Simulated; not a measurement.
**ZnCu2SnS4 with two functionals, biaxial strain +0.88 %, plane normal [001], relaxed out of plane**

Consider ZnCu₂SnS₄ (space group I-4, No. 82; a = 5.468 Å, c = 10.935 Å). Axes: x, y, z lie along a, b, c of the conventional cell.

(Cell as relaxed with PBE.)

Levels (PAW): PBE (420 eV, no SOC); r2SCAN (500 eV, spin-orbit coupling left out).

Each level relaxes its own structure.

```tsv
base	PBE	r2SCAN
volume per atom	20.44 Å³	19.83 Å³
lattice parameter a	5.468 Å	5.414 Å
band gap	zero	0.47 eV
```

Modification: tensile biaxial strain of 0.88 % in the plane normal to [001], as in epitaxy on a mismatched substrate; the out-of-plane cell vector and the atoms relax.

```csv
quantity,PBE,r2SCAN
shortest interatomic distance,2.323 Å,…
energy relative to the base (free energy F),+0.8 meV/atom,…
```

Q: Given the PBE results, estimate those of r2SCAN.

A: 
- shortest interatomic distance, r2SCAN: 2.306 Å
- energy relative to the base (free energy F), r2SCAN: +0.8 meV/atom

PBE's shortest interatomic distance lies 0.0176 Å above r2SCAN's (0.8 %); the two agree on the energy relative to the base. Neither level is exact; r2SCAN is the comparison here, not a measurement.

No phonon test of stability was made. All final runs are without spin polarisation. Gaps under 0.05 eV, about the width of the smearing, are given as zero. The zero or small gap of ZnCu2SnS4 can change with the level of theory.
